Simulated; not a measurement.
Base system: LiCl in the rock salt structure (space group Fm-3m, No. 225; a = 5.1504 Å). Axes: x, y, z lie along the cube axes.

Level of theory: PBE/PAW, scalar-relativistic without spin-orbit coupling.

Before the change:

The band gap is 6.26 eV and the shortest interatomic distance comes out as 2.575 Å. The pressure is 0.0 kbar.

Now apply this change: biaxial strain +1.67 %, plane normal [111], relaxed out of plane (Cartesian); in-plane vectors clamped, the third vector and the atoms free.

**Question.** What does the calculation give for the band gap after the change?

**Answer.** The band gap shrinks by 0.231 eV to 6.02 eV.

**Question.** Estimate the effect on the shortest interatomic distance.

**Answer.** The shortest interatomic distance goes up by 0.022 Å to 2.597 Å.

**Question.** What does the calculation give for the out-of-plane strain after the change?

**Answer.** The out-of-plane strain comes out as -0.79 %.

**Question.** Estimate the effect on the pressure.

**Answer.** The pressure (mean of the normal stresses, compression positive) goes from zero to -7.5 kbar.

No phonon test of stability was made.
